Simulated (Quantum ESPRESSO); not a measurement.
A self-consistent single point of a sheet of W2C (3 atoms in the cell) with Quantum ESPRESSO.

Computed with PBE, SSSP 1.1.2 efficiency (PBE) pseudopotentials (plane waves; Quantum ESPRESSO).

The change in words: lattice scaled in the plane by 0.97. Reference geometry:
```xyz
3
Lattice="3.0535 0.0000 0.0000 -1.5267 2.6444 0.0000 0.0000 0.0000 16.5414" Properties=species:S:1:pos:R:3 pbc="T T T"
C      0.0000     0.0000     8.2707
W      0.0000     1.7629     9.5413
W      1.5267     0.8815     7.0000
```

Reference input (self-consistent single point, DFT, PBE, plane waves, SSSP 1.1.2 efficiency (PBE) pseudopotentials): ecutwfc = 45 Ry; ecutrho = 360 Ry; occupations = smearing; smearing = cold; degauss = 0.0147 Ry; potentials = {C: C.pbe-n-kjpaw_psl.1.0.0.UPF, W: W_pbe_v1.2.uspp.F.UPF}; K_POINTS = automatic 12 12 1 0 0 0; conv_thr = 1e-10 Ry; mixing_beta = 0.3. This run's input differs from it in these lines:

```diff
@@ -27,4 +27,4 @@
 C     0.000000000    0.000000000   15.629312505
-W     0.000000000    3.331442397   18.030537562
-W     2.885113747    1.665721198   13.228087449
+W     0.000000000    3.231498945   18.030537562
+W     2.798560179    1.615749473   13.228087449
 K_POINTS {automatic}
@@ -32,4 +32,4 @@
 CELL_PARAMETERS {angstrom}
-   3.053472892     0.000000000     0.000000000
-  -1.526736446     2.644385094     0.000000000
+   2.961868540     0.000000000     0.000000000
+  -1.480934270     2.565053398     0.000000000
    0.000000000     0.000000000    16.541352000
```

Output, abridged:

```
     Self-consistent Calculation

     iteration #  1     ecut=    45.00 Ry     beta= 0.30

     negative rho (up, down):  1.300E-01 0.000E+00

     total energy              =    -336.30588531 Ry
     estimated scf accuracy    <       0.85613218 Ry

     iteration #  2     ecut=    45.00 Ry     beta= 0.30

     negative rho (up, down):  1.314E-01 0.000E+00

     total energy              =    -336.47002056 Ry
     estimated scf accuracy    <       0.15329402 Ry

     iteration #  3     ecut=    45.00 Ry     beta= 0.30

     negative rho (up, down):  1.332E-01 0.000E+00

     total energy              =    -336.49035738 Ry
     estimated scf accuracy    <       0.01424045 Ry

   [... 11 blocks of this kind left out ...]

     iteration # 15     ecut=    45.00 Ry     beta= 0.30

     negative rho (up, down):  1.362E-01 0.000E+00

     total energy              =    -336.49190645 Ry
     estimated scf accuracy    <          2.3E-10 Ry

     iteration # 16     ecut=    45.00 Ry     beta= 0.30

     negative rho (up, down):  1.362E-01 0.000E+00
     End of self-consistent calculation

     the Fermi energy is     2.8114 ev

!    total energy              =    -336.49190645 Ry
     estimated scf accuracy    <          5.1E-11 Ry
     smearing contrib. (-TS)   =       0.00156675 Ry
     internal energy E=F+TS    =    -336.49347320 Ry

     convergence has been achieved in  16 iterations

     negative rho (up, down):  1.362E-01 0.000E+00

     Forces acting on atoms (cartesian axes, Ry/au):

     atom    1 type  1   force =     0.00000000   -0.00000000    0.00000000
     atom    2 type  2   force =     0.00000000    0.00000000   -0.02595056
     atom    3 type  2   force =    -0.00000000   -0.00000000    0.02595056

     Total force =     0.036700     Total SCF correction =     0.000045

     negative rho (up, down):  1.362E-01 0.000E+00
          total   stress  (Ry/bohr**3)                   (kbar)     P=      -36.61
  -0.00028222  -0.00000000   0.00000000          -41.52       -0.00        0.00
  -0.00000000  -0.00028222   0.00000000           -0.00      -41.52        0.00
   0.00000000   0.00000000  -0.00018217            0.00        0.00      -26.80

   JOB DONE.
```

The run converged in 16 iterations. Against the reference run the free energy falls by 108 meV/atom and the largest force goes from 1.798 to 0.667 eV/Å.

The starting cell was generated: these elements placed on a structure prototype, without a prior relaxation; it need not be a known phase or ordering of this composition. Its lattice was rescaled in the plane by a random factor within 2.5 % of one. For this run, on top of that: lattice scaled in the plane by 0.97. Spin polarisation is off.

Cost on one core of a shared machine: roughly 60 s.
